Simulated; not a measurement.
The parent structure is AlAs in the zinc blende structure (space group F-43m, No. 216; a = 5.6765 Å). Axes: x, y, z lie along the cube axes.

Level of theory: r2SCAN (PAW, without spin-orbit coupling), earlier PAW set.

Strains are applied to the cell and any free atomic positions relax.

One change was made to it. Results:

| quantity | base | after |
|---|---|---|
| smallest direct gap | 2.63 eV | 2.41 eV |
| band gap | 1.81 eV | 1.66 eV |

Problem. What was done to the base?
A) isotropic strain +1.63 %
B) isotropic strain −5.08 %
C) strain tensor (xx, yy, zz, yz, xz, xy) = (+2.45, −0.88, −0.45, +0.47, +0.14, +0.77) %

Solution. C, strain tensor (xx, yy, zz, yz, xz, xy) = (+2.45, −0.88, −0.45, +0.47, +0.14, +0.77) %. For comparison, the band gap in the other runs: isotropic strain +1.63 % gives 1.88 eV; isotropic strain −5.08 % gives 1.53 eV.

Whether these cells are dynamically stable was not tested.
